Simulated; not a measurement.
A stack in vacuum: MgI2 (1×1) on InSe (1×1), started at parallel, shifted by (2/3,1/3) (MgI2 octahedral (1T); with Se of the lower layer towards I of the upper; facing atoms over hollows or bridges; layers strained to one cell).

Methods: PBE+D3(BJ) (plane waves to 420 eV, PAW); PBE+D3(BJ) with spin-orbit coupling (plane waves to 420 eV, PAW); HSE06 (plane waves to 420 eV, PAW). Geometries and values that name no level are of the first. Values not marked SOC have no spin–orbit coupling; PBE gaps are too small against experiment. Its k-point mesh 9×9×1, Fermi–Dirac width 0.01 eV. HSE06 ran on meshes of its own (6×6×1); its edges and gaps are taken over the mesh and over extra points off it, mostly where PBE has its edges. A dipole correction is on.

Question: Predict its spacing, binding, gap and band alignment.

Answer: The gap between facing atomic planes comes out as 3.29 Å. The step of the vacuum level across the stack (top less bottom) is -0.14 eV, the in-plane strain of MgI2 against the same sheet relaxed alone comes out as -2.5 % and the interaction energy of the frozen layers is -15.8 meV/Å². The interaction energy without the D3 term at this geometry is +2.7 meV/Å² and the PBE gap over the mesh and listed points off it comes out as 1.57 eV, indirect (lowest direct gap 1.62 eV). The valence and conduction edges under the vacuum level of the lower face comes out as 5.88 and 4.31 eV and the HSE06 gap at the same geometry comes out as 2.34 eV. The PBE+SOC gap at the same geometry comes out as 1.52 eV and the valence and conduction offsets, upper less lower, from the shift of the potential inside the sheets is -0.25 and +1.68 eV. The pair of offsets from the separate layers' vacuum levels is -0.12 and +1.81 eV and the alignment of the rigid sheets, which mixing between the layers can blur comes out as type I (straddling).
